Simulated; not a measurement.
TiAl2, element substitutions

Consider TiAl₂ (space group Cmmm, No. 65; a = 3.9017 Å, b = 12.0547 Å, c = 3.9704 Å).

Each row replaces one element on all its sites; cell and atoms are relaxed.

Level of theory: DFT with PBEsol, PAW potentials and a 420 eV plane-wave cutoff, no spin-orbit coupling.

| change | density | shortest interatomic distance |
|---|---|---|
| base | 3.62 g/cm³ | 2.696 Å |
| Al → Si | 4.03 g/cm³ | 2.394 Å |
| Ti → Sn | 4.77 g/cm³ | 2.855 Å |
| Al → Sn | 7.52 g/cm³ | 2.844 Å |

Stability against distortions was not tested. As relaxed here, TiSi2, Al2Sn and TiSn2 are hypothetical phases, not in the database extracts checked. The final runs are not spin-polarised. TiSi2 and TiSn2 changed shape or symmetry markedly on relaxing and may have left the parent's structure type.
